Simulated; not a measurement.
Input:

Host crystal: anatase TiO2, with a band gap (PBE, scalar-relativistic without spin-orbit coupling).

End structure of O2 on the 1x1 (101) surface of anatase TiO2 (cut with top plane O), one in a 2x1 cell, started at the site 'hollow O-O-O over O at depth 4.4 Å':

```xyz
38
Lattice="7.5975 0.0000 0.0000 1.8994 5.2090 0.0000 0.0000 0.0000 28.5000" Properties=species:S:1:pos:R:3 pbc="T T T"
O      1.8994     2.2734     9.5548
O      5.6981     2.2734     9.5548
Ti     1.8994     3.8696    10.4672
Ti     5.6981     3.8696    10.4672
O      3.7988     4.3968    10.2347
O      7.5975     4.3968    10.2347
O      3.7988     0.6610    10.9426
O      7.5975     0.6610    10.9426
Ti     1.8994     1.0646    10.9433
Ti     5.6981     1.0646    10.9433
O      1.8994     2.8956    11.9562
O      5.6981     2.8956    11.9562
O      1.8994     0.6402    13.0347
O      5.6981     0.6402    13.0347
Ti     1.8992     2.3812    13.9517
Ti     5.6982     2.3810    13.9517
O      3.7986     2.7972    13.9853
O      7.5973     2.7976    13.9846
O      1.8992     4.3175    14.4730
O      5.6980     4.3177    14.4726
Ti     3.7986     4.7227    14.5188
Ti     7.5974     4.7227    14.5193
O      1.8980     1.2765    15.4516
O      5.6988     1.2763    15.4520
O      3.7992     4.2206    16.4898
O      7.5966     4.2190    16.4900
Ti     1.8996     0.8419    17.5040
Ti     5.6970     0.8411    17.5049
O      3.7983     1.2375    17.5135
O      7.5969     1.2346    17.5187
O      1.8991     2.7202    18.1925
O      5.6975     2.7171    18.1986
Ti     3.7988     3.2412    17.9738
Ti     7.5967     3.2402    17.9747
O      3.8031     4.8296    18.8896
O      7.5912     4.8290    18.8899
O      1.8889     5.0113    21.5106
O      1.8696     3.8079    21.3316
```

Slab: 38 atoms, 9.4 Å thick at the start under the adsorbate (thin: gaps and levels are the slab's own); k 3x4x1, smearing 0.01 eV, dipole-corrected; 14 atoms held, the rest relaxed; no symmetry held; spin-polarised from one start with parallel moments (other orders not tried), ending with about 2.0 μB a cell; orders that need a larger cell were not tried, no spin-orbit, no U. At the end no host atom lies within bonding distance. In D3-corrected PBE this state lies 0.06 eV over the lowest of the starts that converged ('over Ti at depth 1.4 Å').

A negative adsorption energy means that the adsorbate is more stable on the surface than in its reference.

Question: What is the computed change of the step from the bottom to the top vacuum level, against the clean slab (PBE with D3(BJ) dispersion)?

Answer: -0.007 eV

Question: What is the computed adsorption energy against O2(g) (PBE with D3(BJ) dispersion)?

Answer: -0.12 eV

Question: Estimate the highest filled level below the top vacuum level that PBE with D3(BJ) dispersion returns for this input.

Answer: 6.82 eV

Question: What gap of the slab on its k-mesh does PBE with D3(BJ) dispersion give?

Answer: 1.84 eV
